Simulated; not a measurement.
Base system: ZnSnP₂ in the chalcopyrite structure (space group I-42d, No. 122; a = 5.702 Å, c = 11.436 Å). Axes: x, y, z lie along a, b, c of the conventional cell.

Computed with PBE, no SOC.

Strains are applied to the cell and any free atomic positions relax; under biaxial strain the out-of-plane vector relaxes too.

One change was made to it. Results:

```tsv
quantity	base	after
energy relative to the base (free energy F)	0 meV/atom	+7.2 meV/atom
pressure (mean of the normal stresses, compression positive)	0.00 GPa	0.53 GPa
shortest interatomic distance	2.401 Å	2.381 Å
```

### Question
Name the change that was made.
(A) strain tensor (xx, yy, zz, yz, xz, xy) = (−1.32, +0.64, +0.14, −0.39, −0.96, +0.77) %
(B) biaxial strain −4.55 %, plane normal [001], relaxed out of plane
(C) strain tensor (xx, yy, zz, yz, xz, xy) = (+0.60, +0.50, −1.82, −1.50, +0.58, −1.07) %

### Answer
C, strain tensor (xx, yy, zz, yz, xz, xy) = (+0.60, +0.50, −1.82, −1.50, +0.58, −1.07) %. For comparison, the energy relative to the base in the other runs: biaxial strain −4.55 %, plane normal [001], relaxed out of plane gives +34 meV/atom; strain tensor (xx, yy, zz, yz, xz, xy) = (−1.32, +0.64, +0.14, −0.39, −0.96, +0.77) % gives +3.4 meV/atom.

No phonon test of stability was made.
